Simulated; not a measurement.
Input and output of a zone-centre phonon calculation for Ba₂NF (R-3m, 4 atoms in the cell).

Level of theory: LDA (PW92), default PAW files made with PBE (plane waves).

```
CELL_PARAMETERS angstrom
      2.00479     1.15746     6.65508
     -2.00479     1.15746     6.65508
      0.00000    -2.31493     6.65508
ATOMIC_POSITIONS crystal
  Ba 0.75764 0.75764 0.75764
  Ba 0.24236 0.24236 0.24236
  N  0.50000 0.50000 0.50000
  F  0.00000 0.00000 0.00000
```

Reference input (self-consistent single point, DFT, LDA (PW92), plane waves, default PAW files made with PBE): basis.ecutwfc = 420 eV; kpoints.mp_grid.grid = 7 7 7; hamiltonian.xc = lda; hamiltonian.pseudopotentials = {kind: paw} (the program's default PAW files); scf.occupations.method = fermi_dirac; scf.occupations.width = 0.01 eV. This run's input differs from it in these lines:

Input:
```diff
@@ -14,3 +14,3 @@
 kpoints:
-  mp_grid: { grid: [7, 7, 7] }
+  mp_grid: { grid: [6, 6, 6] }
 hamiltonian:
@@ -19,7 +19,7 @@
 scf:
-  occupations: { method: fermi_dirac, width: 0.01 }
-output:
-  forces: true
-  eigenvalues: true
-  stress: true
+  occupations: { method: fixed }
+phonons:
+  method: dfpt
+  dielectric: true
+  rigid_motions: translations
```

The program printed (abridged):

```
SCF iter   1: F=—  HF=-12731.339165 eV  |F-HF|=—  |Δ(HF+E_count)|=         —  Δρ=1.31e-2  dr2=1.70e-1  ethr=1.77e-3  ⟨swp⟩=5.0  Hψ=6448  notcnv=0  defer=135
all-band conjugate gradients solve this SCF's bands
preconditioner: auto → Resta (q_TF=auto, 2.285 Å⁻¹)
SCF iter   2: F=—  HF=-12731.309283 eV  |F-HF|=—  |Δ(HF+E_count)|=   2.99e-2  Δρ=6.77e-3  dr2=3.27e-2  ethr=5.32e-4  ⟨swp⟩=2.1  Hψ=2997  notcnv=0  defer=133
   [... lines left out ...]
SCF iter   6: F=—  HF=-12731.302735 eV  |F-HF|=—  |Δ(HF+E_count)|=   4.15e-6  Δρ=3.61e-5  dr2=1.84e-6  ethr=8.69e-8  ⟨swp⟩=2.9  Hψ=2583  notcnv=0  defer=9
SCF iter   7: F=—  HF=-12731.302756 eV  |F-HF|=—  |Δ(HF+E_count)|=   2.13e-5  Δρ=1.19e-5  dr2=2.08e-7  ethr=5.74e-9  ⟨swp⟩=2.6  Hψ=2298  notcnv=0  defer=1
SCF iter   8: F=—  HF=-12731.302757 eV  |F-HF|=—  |Δ(HF+E_count)|=   3.05e-8  Δρ=1.98e-6  dr2=2.71e-9  ethr=6.49e-10  ⟨swp⟩=2.0  Hψ=2144  notcnv=0  defer=1
SCF iter   9: F=-12731.302757 eV  HF=-12731.302757 eV  |F-HF|=1.46e-11  |Δ(HF+E_count)|=  7.68e-10  Δρ=2.14e-7  dr2=5.10e-11  ethr=1.00e-12  ⟨swp⟩=7.7  Hψ=10353  notcnv=0
SCF 1 converged in 9 iterations: F = -12731.302757 eV  dr2 = 5.10e-11
DFPT response loops at Γ: preconditioner auto → Resta (q_TF=auto, 2.285 Å⁻¹)  ε∞=8.2 (no band partly filled) …
── the response to a field inside a basis, on 8×8×8 k-points: an SCF that follows is theirs, and a resumed run solves both again ──
Crystal: 4 atoms, lattice volume = 92.657 Å³
Bands: 17, of which v1, the nominal top of the filled ones, is band 16 counted from 1 (15 counted from 0)
k-points: 60 of 512
Initial density: handed on by an earlier stage of this run
Initial wavefunctions: pseudopotential atomic-orbital guess (no wavefunctions were taken with the density)
Eigensolver: Dense (60 Hₖ)
   [... lines left out ...]
WARN: field response: ε∞ stands inside a basis, on 8×8×8 points …
Free energy (F): -12731.302757 eV
Fermi energy:    8.429217 eV
   [... lines left out ...]
         72.55      1            10.4873
   [... 5 lines left out ...]
  optical modes at Γ + LO–TO along q̂ = [0.0000, 0.0000, 1.0000]:
      ω (cm⁻¹)  modes    IR ((D/Å)²/amu)
        -75.22      2            51.6045
         54.23      2             0.0000
        145.50      1             0.0000
        146.76      2            13.4995
        215.02      1             6.2047
        404.68      1             8.6197
```

The ground state converged in 9 iterations; with the second SCF, on the field response's k-points, the run took 14 in all.

Summary of the result:
- Free energy E − TS (on the zero of these files) = -12731.3028 eV
- Top of the valence band (on the code's own zero) = 8.43 eV
- Gap on the k-point mesh = 0.90 eV
- Zone-centre frequencies (cm⁻¹; negative means imaginary) = -75, -75, 0, 0, 0, 54, 54, 73, 146, 147, 147, 364
- ε∞, with the field response solved on 8×8×8 k-points instead of the ground state's 6×6×6 (xx, yy, zz) = 5.83, 5.83, 4.74
- Born charges from the same field response (mean of the diagonal, e) = Ba 2.61, Ba 2.61, N -3.38, F -1.84

The starting cell comes from a database of computed structures (which also holds hypothetical and non-ambient phases and stackings), without a prior relaxation at this level. Forces of about 0.18 eV/Å remain on the Ba atoms, so the imaginary modes belong to this unrelaxed geometry and don't show that the relaxed crystal is unstable. Its lattice was rescaled by up to half a per cent. The frequencies listed for the zone centre hold no LO-TO term.

Cost on one core of a shared machine: roughly 4 min.
